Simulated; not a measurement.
```xyz
27
Lattice="3.8682 -0.0008 -0.0200 0.0003 3.8668 -0.0912 0.1607 -1.0382 30.2673" Properties=species:S:1:pos:R:3 pbc="T T T"
Si     3.3431    -0.6195     3.0357
Si     1.4018    -0.6528     1.6950
Si     1.4233     1.3814     5.7350
Si     3.3503     1.3463     4.3640
Si     3.3712    -0.4852     8.5000
Si     1.4301    -0.5199     7.1446
Si     1.4515     1.5098    11.1931
Si     3.3786     1.4793     9.8195
Si     3.3993    -0.3241    13.9597
Si     1.4583    -0.3945    12.6053
Si     1.4791     0.9326    16.4927
Si     3.4073     1.6443    15.3056
Sr     1.5074    -0.0193    20.8377
Ti     3.4258     1.9069    18.5865
O      1.4875     1.6265    18.1046
O      3.4203    -0.1754    18.5088
O      3.4375     1.8506    20.3830
Sr     1.5279     0.0620    25.0084
Ti     3.4514     1.9459    22.7978
O      1.5153     1.9394    22.5001
O      3.4493     0.0025    22.5617
O      3.4605     1.9849    24.5954
Sr     1.5496     0.1713    29.1506
Ti     3.4729     2.0453    26.9894
O      1.5373     2.0344    26.7155
O      3.4710     0.1023    26.7662
O      3.4817     2.0837    28.7823
```

The first 12 atoms are the substrate (Si), the rest the film (SrTiO3-c).

These are PBE (plane waves to 420 eV, PAW) values and carry that method's errors. Spin–orbit coupling is left out; PBE gaps are too small against experiment. Its k-point mesh 6×6×1, Fermi–Dirac width 0.05 eV.

Q: Describe the structure and bonding at the interfaces, and say whether the stack is metallic or magnetic at this level.

A: A periodic stack without vacuum, cubic SrTiO3 (0 0 1) on silicon (0 0 1) (film strained to the substrate, started from cuts of the bulks and a machine-learned relaxation; metallic at this level, with no gap by band count; slabs Si12 and Sr3Ti3O9, which can lie off the formulas): substrate slab Si12, film Sr3Ti3O9, surface cells [[1, 0], [1, 1]] and [[0, 1], [-1, 0]], film strained by -1.8 and -1.8 %, outermost planes Si/Si and OTi/OSr as cut, which need not be the usual terminations and can put a slab off its formula.
- interface area = 15.0 Å²
- period = 30.23 Å
- heights between the nearest atoms of the two slabs at the two interfaces = 1.63 and 2.77 Å
- Si–Ti contacts across the interfaces within 1.22 times the sum of covalent radii = 3, mean 3.11 Å
- Si–Sr contacts across the interfaces within 1.22 times the sum of covalent radii = 2, mean 3.38 Å
- O–Si contacts across the interfaces within 1.22 times the sum of covalent radii = 1, mean 1.75 Å
- two interfaces = unlike
- spin-polarised check at this geometry = falls back to no moment
- slope of the mean potential energy in the substrate = -5.9 MV/cm × e
